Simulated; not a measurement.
Li3N, response to strain

Consider Li3N (space group P6/mmm, No. 191).

```
CELL_PARAMETERS angstrom
      3.60977     0.00000     0.00000
     -1.80489     3.12615     0.00000
      0.00000     0.00000     3.85578
ATOMIC_POSITIONS crystal
  Li 0.00000 0.00000 0.50000
  Li 0.33333 0.66667 0.00000
  Li 0.66667 0.33333 0.00000
  N  0.00000 0.00000 0.00000
```

Cartesian axes are those of the cell as printed.

Strains are applied to the cell and any free atomic positions relax; under biaxial strain the out-of-plane vector relaxes too.

All numbers come from r2SCAN, no SOC.

Notes on the quantities. in-plane stress: mean in-plane stress (compression positive).

| change | in-plane stress | gap character | shortest interatomic distance |
|---|---|---|---|
| base | – | indirect, A → Γ | 1.928 Å |
| biaxial strain −4.04 %, plane normal [001], relaxed out of plane | +8.2 GPa | indirect, A → L | 1.935 Å |
| biaxial strain −3.37 %, plane normal [001], relaxed out of plane | +6.6 GPa | indirect, A → L | 1.934 Å |
| biaxial strain −0.83 %, plane normal [001], relaxed out of plane | +1.4 GPa | indirect, A → Γ | 1.929 Å |
| biaxial strain −0.43 %, plane normal [001], relaxed out of plane | +0.7 GPa | indirect, A → Γ | 1.929 Å |
| biaxial strain +1.58 %, plane normal [001], relaxed out of plane | ___ | indirect, A → Γ | ___ |
| biaxial strain +2.33 %, plane normal [001], relaxed out of plane | -3.4 GPa | indirect, A → Γ | 1.924 Å |
| biaxial strain +3.03 %, plane normal [001], relaxed out of plane | -4.2 GPa | indirect, A → Γ | 1.923 Å |
| isotropic strain −2.23 % | – | indirect, A → L | 1.885 Å |
| uniaxial strain ε_zz = −4.05 % | – | indirect, A → L | 1.850 Å |

Question: What belongs in the blanks?

Answer: 
- biaxial strain +1.58 %, plane normal [001], relaxed out of plane, in-plane stress: -2.4 GPa
- biaxial strain +1.58 %, plane normal [001], relaxed out of plane, shortest interatomic distance: 1.925 Å

Stability against distortions was not tested.
